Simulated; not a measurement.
Ir: response to strain

The reference is Ir in the fcc (Cu type) structure (space group Fm-3m, No. 225; a = 3.844 Å). Axes: x, y, z lie along the cube axes.

Strains are applied to the cell and any free atomic positions relax; under biaxial strain the out-of-plane vector relaxes too; under stress the whole cell relaxes.

All numbers come from r2SCAN, spin-orbit coupling left out.

Notes on the quantities. energy relative to the base: free energy F; pressure: mean of the normal stresses, compression positive.

| variant | energy relative to the base | pressure | volume per atom |
|---|---|---|---|
| base | 0 meV/atom | 0.0 GPa | 14.20 Å³ |
| biaxial strain +4.79 %, plane normal [001], relaxed out of plane | ? | ? | ? |
| biaxial strain +0.65 %, plane normal [111], relaxed out of plane | +3.0 meV/atom | -3.4 GPa | 14.34 Å³ |
| isotropic strain −1.30 % | +27 meV/atom | 16.3 GPa | 13.66 Å³ |
| isotropic strain −1.01 % | +16 meV/atom | 12.4 GPa | 13.78 Å³ |
| isotropic strain +3.48 % | +158 meV/atom | -29.8 GPa | 15.74 Å³ |
| uniaxial strain ε_xx = −1.88 % | +10 meV/atom | 7.6 GPa | 13.94 Å³ |
| tensor shear ε_xz = +0.75 % | +2.7 meV/atom | 0.1 GPa | 14.20 Å³ |
| uniaxial stress, 8 GPa tension along x | +5.8 meV/atom | – | 14.31 Å³ |

**Question.** Complete the table.

**Answer.** 
- biaxial strain +4.79 %, plane normal [001], relaxed out of plane, energy relative to the base: +120 meV/atom
- biaxial strain +4.79 %, plane normal [001], relaxed out of plane, pressure: -17.0 GPa
- biaxial strain +4.79 %, plane normal [001], relaxed out of plane, volume per atom: 15.03 Å³

Without a gap, meshes like the base's 21×21×21 leave anisotropic stresses uncertain by several tenths of a GPa, and small strain energies with them. Beyond what the load breaks, stability against distortions was not tested. The final runs are not spin-polarised.
